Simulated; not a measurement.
Base system: CdGeAs2 in the chalcopyrite structure (space group I-42d, No. 122; a = 5.942 Å, c = 11.312 Å). Axes: x, y, z lie along a, b, c of the conventional cell.

The values are results of PBEsol (PAW; 420 eV plane waves; spin-orbit coupling left out), not measurements.

Now apply this change: the cell is stretched by 2.25 % along x with no lateral relaxation; the atoms relax in the strained cell.

**Question.** Predict the stress tensor and what it implies for the stiffness.

**Answer.** Stress of the strained cell less that of the base (GPa, compression positive):
```
  -1.94    0.00    0.00
   0.00   -0.98    0.00
   0.00    0.00   -1.01
```

Then −Δσ_ii/ε with ε = 0.0225 gives secant stiffness values (nonlinear terms included at this strain): C11 ≈ 86 GPa, C12 ≈ 44 GPa and C13 ≈ 45 GPa.

Whether these cells are dynamically stable was not tested.
